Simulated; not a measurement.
Start of a relaxation of (Ti,Al)C alloy cell Al7TiC8 (rock salt start), prepared with a machine-learned potential:

```yaml
crystal:
  lattice:
    - [4.32230, -4.32209, -4.32209]
    - [4.32230, 4.32209, 4.32209]
    - [4.32230, -4.32260, 4.32260]
  atoms:
    - { symbol: Al, position: [0.74955, 0.99955, 0.75089] }
    - { symbol: Al, position: [0.74975, 0.25078, 0.99947] }
    - { symbol: Ti, position: [0.50197, 0.99802, 0.50000] }
    - { symbol: Al, position: [0.74957, 0.49957, 0.25029] }
    - { symbol: Al, position: [0.49987, 0.24987, 0.74971] }
    - { symbol: Al, position: [0.75010, 0.74988, 0.50000] }
    - { symbol: Al, position: [0.25014, 0.00014, 0.25029] }
    - { symbol: Al, position: [0.50078, 0.49975, 0.99947] }
    - { symbol: Ti, position: [0.24802, 0.25197, 0.50000] }
    - { symbol: Al, position: [0.50044, 0.75044, 0.24911] }
    - { symbol: Al, position: [0.24955, 0.49955, 0.75089] }
    - { symbol: Al, position: [0.00024, 0.99922, 0.00053] }
    - { symbol: Al, position: [0.00044, 0.25044, 0.24911] }
    - { symbol: Al, position: [0.24922, 0.75024, 0.00053] }
    - { symbol: Al, position: [0.99988, 0.50010, 0.50000] }
    - { symbol: Al, position: [0.00043, 0.75043, 0.74971] }
    - { symbol: C, position: [0.75051, 0.50051, 0.74899] }
    - { symbol: C, position: [0.74997, 0.75004, 0.00000] }
    - { symbol: C, position: [0.49734, 0.49808, 0.50000] }
    - { symbol: C, position: [0.74733, 0.00017, 0.25250] }
    - { symbol: C, position: [0.49983, 0.75267, 0.74750] }
    - { symbol: C, position: [0.74808, 0.24734, 0.50000] }
    - { symbol: C, position: [0.25017, 0.49733, 0.25250] }
    - { symbol: C, position: [0.50004, 0.99997, 0.00000] }
    - { symbol: C, position: [0.25266, 0.75192, 0.50000] }
    - { symbol: C, position: [0.49801, 0.24801, 0.25398] }
    - { symbol: C, position: [0.25199, 0.00199, 0.74602] }
    - { symbol: C, position: [0.00004, 0.49997, 0.00000] }
    - { symbol: C, position: [0.99950, 0.74950, 0.25101] }
    - { symbol: C, position: [0.24997, 0.25004, 0.00000] }
    - { symbol: C, position: [0.00192, 0.00266, 0.50000] }
    - { symbol: C, position: [0.00267, 0.24983, 0.74750] }
```

Computed with PBE (plane waves to 420 eV, PAW). Spin–orbit coupling is left out; the runs are not spin-polarised. Its k-point mesh 5×5×5, Fermi–Dirac width 0.05 eV.

Held fixed: nothing of the cell; free forces relaxed under 0.03 eV/Å.

Problem. What does it relax into, and how much energy is released?

Solution. The energy falls by 0.167 eV, and the end has space group Fmmm, which the start had and the run cannot lower.

```yaml
crystal:
  lattice:
    - [4.28495, -4.27508, -4.27508]
    - [4.28495, 4.27508, 4.27508]
    - [4.28495, -4.29443, 4.29443]
  atoms:
    - { symbol: Al, position: [0.74994, 0.99994, 0.75012] }
    - { symbol: Al, position: [0.74925, 0.24940, 0.00135] }
    - { symbol: Ti, position: [0.50234, 0.99766, 0.50000] }
    - { symbol: Al, position: [0.74815, 0.49815, 0.25072] }
    - { symbol: Al, position: [0.49886, 0.24886, 0.74928] }
    - { symbol: Al, position: [0.75059, 0.74941, 0.50000] }
    - { symbol: Al, position: [0.25114, 0.00114, 0.25072] }
    - { symbol: Al, position: [0.49940, 0.49925, 0.00135] }
    - { symbol: Ti, position: [0.24766, 0.25234, 0.50000] }
    - { symbol: Al, position: [0.50006, 0.75006, 0.24988] }
    - { symbol: Al, position: [0.24994, 0.49994, 0.75012] }
    - { symbol: Al, position: [0.00075, 0.00060, 0.99865] }
    - { symbol: Al, position: [0.00006, 0.25006, 0.24988] }
    - { symbol: Al, position: [0.25060, 0.75075, 0.99865] }
    - { symbol: Al, position: [0.99941, 0.50059, 0.50000] }
    - { symbol: Al, position: [0.00185, 0.75185, 0.74928] }
    - { symbol: C, position: [0.74905, 0.49905, 0.75190] }
    - { symbol: C, position: [0.75033, 0.74967, 0.00000] }
    - { symbol: C, position: [0.50022, 0.49960, 0.50000] }
    - { symbol: C, position: [0.75123, 0.00010, 0.24867] }
    - { symbol: C, position: [0.49990, 0.74877, 0.75133] }
    - { symbol: C, position: [0.74960, 0.25022, 0.50000] }
    - { symbol: C, position: [0.25010, 0.50123, 0.24867] }
    - { symbol: C, position: [0.49967, 0.00033, 0.00000] }
    - { symbol: C, position: [0.24978, 0.75040, 0.50000] }
    - { symbol: C, position: [0.49747, 0.24747, 0.25506] }
    - { symbol: C, position: [0.25253, 0.00253, 0.74494] }
    - { symbol: C, position: [0.99967, 0.50033, 0.00000] }
    - { symbol: C, position: [0.00095, 0.75095, 0.24810] }
    - { symbol: C, position: [0.25033, 0.24967, 0.00000] }
    - { symbol: C, position: [0.00040, 0.99978, 0.50000] }
    - { symbol: C, position: [0.99877, 0.24990, 0.75133] }
```
